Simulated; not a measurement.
## What 1 layer does to VN

Base system: VN in the zinc blende structure (space group F-43m, No. 216; a = 4.3828 Å; a model cell, its experimental status unchecked). Axes: x, y, z lie along the cube axes.

One thing is altered: a free-standing slab of 1 layer (2 atoms, 2 a layer) is cut normal to [110], with 15 Å of vacuum and the in-plane cell held at bulk.

Computed with PBEsol (PAW, spin-orbit coupling left out). k-mesh 15×11×1 (Γ-centred); smearing 0.05 eV (Fermi–Dirac), for the changed cell.

```json
[
 {"quantity": "layer's space group (with vacuum)", "base": "–", "changed": "Pmm2 (No. 25)", "shift": "–"},
 {"quantity": "shortest interatomic distance", "base": "1.898 Å", "changed": "1.757 Å", "shift": "-0.141 Å"},
 {"quantity": "band gap", "base": "zero", "changed": "zero", "shift": "–"}
]
```

Final structure:

```yaml
crystal:
  lattice:
    - [3.09913, 0.00000, 0.00000]
    - [0.00000, 4.38283, 0.00000]
    - [0.00000, 0.00000, 15.00000]
  atoms:
    - { symbol: N, position: [0.75000, 0.46938, 0.50000] }
    - { symbol: V, position: [0.25000, 0.28062, 0.50000] }
```

Whether these cells are dynamically stable was not tested. Starting moments died away, wholly or in part, for the base; another magnetic solution may exist. All final runs are without spin polarisation, and for the layer no magnetic state was tried. Its density of states at the Fermi level is high (4.9 states/eV per atom, against 1.0 in the bulk), so the layer may well be magnetic, with another bond length and possibly another gap.
